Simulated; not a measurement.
Consider the following.

```
ZnF2
1.0
    4.71731     0.00000     0.06274
    0.00000     4.71731     0.00000
    0.04161     0.00000     3.12851
Zn F
2 4
Direct
  0.00000   0.00000   0.00000
  0.50000   0.50000   0.50000
  0.30355   0.30408   0.00295
  0.80355   0.19592   0.50295
  0.19645   0.80408   0.49705
  0.69645   0.69592   0.99705
```

No spin polarisation.

The values are results of an electronic-structure code, PBEsol, PAW, cutoff 420 eV, without spin-orbit coupling, not measurements. Settings: 7×7×11 k-points, 0.05 eV Fermi–Dirac smearing.

Task: What is the computed valence-band top at Γ (three highest levels, from the VBM)?

Result: 0.00, -0.30, -0.31 eV.

Task: Estimate the electron mass.

Result: 0.40 mₑ along z, 0.44 mₑ across (at Γ).

Task: Estimate the pressure (mean of the normal stresses, compression positive).

Result: 0.03 GPa.

The levels and masses belong to the bands next to the band gap. The cells carry an imposed strain or load. Effective masses come from finite differences of ±0.01 Å⁻¹. Stability against distortions was not tested. The cell was made from ZnF₂ in the rutile structure (space group P4_2/mnm, No. 136) by this change: tensor shear ε_xz = +1.33 %.
